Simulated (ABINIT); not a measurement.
Input and output of a self-consistent single point for Pt (Fm-3m, 1 atom in the cell) (ABINIT).

Method: PBEsol, norm-conserving pseudopotentials (PseudoDojo nc-sr-04 PBEsol standard) (plane waves; ABINIT 10.0.3).

The change in words: lattice scaled by 0.98; ngkpt: 8 8 8 → 9 9 9. Reference geometry:
```
CELL_PARAMETERS angstrom
      0.00000     1.95412     1.95412
      1.95412     0.00000     1.95412
      1.95412     1.95412     0.00000
ATOMIC_POSITIONS crystal
  Pt 0.00000 0.00000 0.00000
```

Reference input (self-consistent single point, DFT, PBEsol, plane waves, norm-conserving pseudopotentials (PseudoDojo nc-sr-04 PBEsol standard)): pseudos = [Pt.upf]; ecut = 42 Ha; occopt = 7; tsmear = 0.1 eV; ngkpt = 8 8 8; nshiftk = 1; shiftk = 0 0 0; potentials = PseudoDojo nc-sr-04 PBEsol standard; nband = 14; kptopt = 1; nstep = 100; tolvrs = 1e-12. This run's input differs from it in these lines:

```diff
@@ -3,7 +3,7 @@
 pseudos "Pt.upf"
-acell 5.2223394159 5.2223394159 5.2223394159
+acell 5.1178936966 5.1178936966 5.1178936966
 rprim
          0.0000000000    0.7071067812    0.7071067812
-         0.7071067812    0.0000000000    0.7071067812
-         0.7071067812    0.7071067812    0.0000000000
+         0.7071067812   -0.0000000000    0.7071067812
+         0.7071067812    0.7071067812   -0.0000000000
 natom 1
@@ -20,3 +20,3 @@
 kptopt 1
-ngkpt 8 8 8
+ngkpt 9 9 9
 nshiftk 1
```

Output, abridged:

```
--- !BeginCycle
solver: {iscf: 7, nstep: 100, nline: 4, wfoptalg: 0, }
tolerances: {tolvrs: 1.00E-12, }
...

     iter   Etot(hartree)      deltaE(h)  residm     vres2
 ETOT  1  -130.50836333439    -1.305E+02 1.813E-01 6.906E+01
 ETOT  2  -130.54731324621    -3.895E-02 8.698E-02 3.436E+01
 ETOT  3  -130.55560361123    -8.290E-03 9.294E-04 1.882E-03
 ETOT  4  -130.55560491294    -1.302E-06 5.467E-04 1.856E-04
 ETOT  5  -130.55560494381    -3.087E-08 5.179E-04 3.464E-07
 ETOT  6  -130.55560494384    -3.479E-11 2.510E-04 3.848E-10
 ETOT  7  -130.55560494385    -4.917E-12 3.220E-04 9.109E-12
 ETOT  8  -130.55560494385     7.390E-13 1.514E-04 1.958E-14
 At SCF step    8       vres2   =  1.96E-14 < tolvrs=  1.00E-12 =>converged.

 Cartesian components of stress tensor (hartree/bohr^3)
  sigma(1 1)= -7.60942085E-04  sigma(3 2)=  0.00000000E+00
  sigma(2 2)= -7.60942085E-04  sigma(3 1)=  0.00000000E+00
  sigma(3 3)= -7.60942085E-04  sigma(2 1)=  0.00000000E+00

 ----iterations are completed or convergence reached----

 reduced coordinates (array xred) for    1 atoms
       0.000000000000      0.000000000000      0.000000000000
 cartesian forces (eV/Angstrom) at end:
    1     -0.00000000000000    -0.00000000000000    -0.00000000000000
 frms,max,avg= 0.0000000E+00 0.0000000E+00   0.000E+00  0.000E+00  0.000E+00 e/A
 length scales=  5.117893696600  5.117893696600  5.117893696600 bohr
              =  2.708272700227  2.708272700227  2.708272700227 angstroms
   [... lines left out ...]
 Fermi (or HOMO) energy (hartree) =   0.66613   Average Vxc (hartree)=  -0.56073
 Fermi (or HOMO) energy (eV) =  18.12628   Average Vxc (eV)= -15.25817
   [... lines left out ...]
total_energy        : -1.30555604943847E+02
total_energy_eV     : -3.55259868120153E+03
band_energy         : -8.49864496743998E+00
...

-Cartesian components of stress tensor (GPa)         [Pressure=  2.2388E+01 GPa]
- sigma(1 1)= -2.23876853E+01  sigma(3 2)=  0.00000000E+00
- sigma(2 2)= -2.23876853E+01  sigma(3 1)=  0.00000000E+00
- sigma(3 3)= -2.23876853E+01  sigma(2 1)=  0.00000000E+00

 Calculation completed.
```

The run converged in 8 iterations. Against the reference run the free energy goes up by 21.7 meV/atom and the pressure goes from 1.03 to 22.39 GPa. The energy difference is not the energy of compression alone: the k-mesh changed too, and the work implied by the two pressures is clearly larger than this rise. For an energy of compression, compare both cells on the same, denser k-mesh.

The starting cell has typed, rounded lattice constants, without a prior relaxation at this level. Its lattice was rescaled by up to half a per cent. For this run, on top of that: lattice scaled by 0.98. Spin polarisation is off. With a pressure of about 22 GPa the cell is away from its equilibrium volume at this level.
